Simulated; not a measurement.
## Al2O3: response to strain

Base system: Al2O3 in the corundum structure (space group R-3c, No. 167; a = 4.774 Å, c = 13.015 Å (hexagonal axes)). Axes: x lies along a and z along c of the hexagonal cell.

Strains are applied to the cell and any free atomic positions relax.

Method: plane-wave PAW DFT at the PBEsol level (unnamed code 420 eV), no SOC.

Notes on the quantities. energy relative to the base: free energy F.

```csv
variant,band gap,electron mass,energy relative to the base,volume per atom
base,6.03 eV,"0.40 mₑ along c, 0.37 mₑ across (at Γ)",0 meV/atom,8.56 Å³
uniaxial strain ε_zz = −2.25 %,___,"0.43 mₑ along z, 0.37 mₑ across (at Γ)",+6.5 meV/atom,8.37 Å³
uniaxial strain ε_zz = −1.50 %,___,___,+2.9 meV/atom,8.43 Å³
uniaxial strain ε_zz = −0.75 %,6.06 eV,"0.41 mₑ along z, 0.37 mₑ across (at Γ)",+0.7 meV/atom,8.50 Å³
```

Problem. Some entries are withheld; estimate them.

Solution. 
- uniaxial strain ε_zz = −2.25 %, band gap: 6.10 eV
- uniaxial strain ε_zz = −1.50 %, band gap: 6.08 eV
- uniaxial strain ε_zz = −1.50 %, electron mass: 0.42 mₑ along z, 0.37 mₑ across (at Γ)

Effective masses come from finite differences of ±0.01 Å⁻¹. No phonon test of stability was made.
